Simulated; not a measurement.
This concerns the energy of one form of ZrTa over another. The value is E(A) − E(B), in meV per atom.

A: ZrTa (P4/mmm), 2 atoms in the cell; this is a structure built by hand that this text hasn't matched to a measured one, k-point mesh 16×16×12 on the run's own vectors.
```yaml
crystal:
  lattice:
    - [2.91148, 0.00000, 0.00000]
    - [0.00000, 2.91148, 0.00000]
    - [0.00000, 0.00000, 4.84934]
  atoms:
    - { symbol: Ta, position: [0.00000, 0.00000, 0.00000] }
    - { symbol: Zr, position: [0.50000, 0.50000, 0.50000] }
```

B: ZrTa (CsCl type, Pm-3m), 2 atoms in the cell; this is a structure built by hand that this text hasn't matched to a measured one, k-point mesh 14×14×14 on the run's own vectors.
```yaml
crystal:
  lattice:
    - [3.44315, 0.00000, 0.00000]
    - [0.00000, 3.44315, 0.00000]
    - [0.00000, 0.00000, 3.44315]
  atoms:
    - { symbol: Ta, position: [0.00000, 0.00000, 0.00000] }
    - { symbol: Zr, position: [0.50000, 0.50000, 0.50000] }
```

Plane-wave PAW calculations with the program, its default PAW set, cutoff 420 eV. The structures are at rest with PBE. Neutral cells; Fermi-Dirac smearing of at most 0.10 eV in the solids, energies taken to zero width. A dispersion term (D3(BJ), or D4 for r2SCAN) was computed beside these levels and is taken off wherever the name lacks it. No zero-point or thermal terms. Spin-orbit coupling is left out.

Problem. Estimate the value that PBE returns for this input.

Solution. 6 meV/atom for A less B, so ZrTa (CsCl type, Pm-3m) (B) lies lower.
